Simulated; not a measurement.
This concerns the energy of one form of Nb2CS2 over another. The value is E(A) − E(B), in meV per atom.

A: Nb2CS2 (P-3m1), 5 atoms in the cell; this is a structure built by hand that this text hasn't matched to a measured one; metallic (partly filled levels) with PBE; spin state with PBE: run without spin, k-point mesh 12×12×4 on the run's own vectors.
```yaml
crystal:
  lattice:
    - [3.20645, 0.00000, 0.00000]
    - [-1.60322, 2.77687, 0.00000]
    - [0.00000, 0.00000, 9.04262]
  atoms:
    - { symbol: S, position: [0.00000, 0.00000, 0.68077] }
    - { symbol: Nb, position: [0.66667, 0.33333, 0.86334] }
    - { symbol: C, position: [0.00000, 0.00000, 0.00000] }
    - { symbol: Nb, position: [0.33333, 0.66667, 0.13666] }
    - { symbol: S, position: [0.00000, 0.00000, 0.31923] }
```

B: Nb2CS2 (P-3m1), 5 atoms in the cell; this is a structure built by hand that this text hasn't matched to a measured one; metallic (partly filled levels) with PBE; spin state with PBE: run without spin, k-point mesh 12×12×4 on the run's own vectors.
```yaml
crystal:
  lattice:
    - [3.24805, 0.00000, 0.00000]
    - [-1.62402, 2.81289, 0.00000]
    - [0.00000, 0.00000, 8.45136]
  atoms:
    - { symbol: S, position: [0.33333, 0.66667, 0.66560] }
    - { symbol: Nb, position: [0.66667, 0.33333, 0.85907] }
    - { symbol: C, position: [0.00000, 0.00000, 0.00000] }
    - { symbol: Nb, position: [0.33333, 0.66667, 0.14093] }
    - { symbol: S, position: [0.66667, 0.33333, 0.33440] }
```

Computed with an electronic-structure code (plane waves, PAW), the program's default PAW set, cutoff 420 eV. The structures are at rest with PBE+D3(BJ); other levels are single points on them. Neutral cells; Fermi-Dirac smearing of at most 0.05 eV in the solids, energies taken to zero width. The lattices are those relaxed with PBE+D3(BJ), so at other levels the solids can be strained, which adds to the spread. A dispersion term (D3(BJ), or D4 for r2SCAN) was computed beside these levels and is taken off wherever the name lacks it. Space groups of crystals are read within 0.01 Å. No zero-point or thermal terms. The structures are the rest points that the relaxations reached, not proven lowest. No Hubbard U is applied.

Question: Predict the value from PBE+D3(BJ).

Answer: 38 meV/atom for A less B, so Nb2CS2 (P-3m1) (B) lies lower.

Question: List the value at the remaining levels and say how far they part.

Answer: 
```
Method  value (meV/atom)  less PBE+D3(BJ)
------  ----------------  ---------------
PBE                   21              -17
```

The levels shown span 17 meV/atom, from PBE (21) to PBE+D3(BJ) (38).

The program is an electronic-structure code.
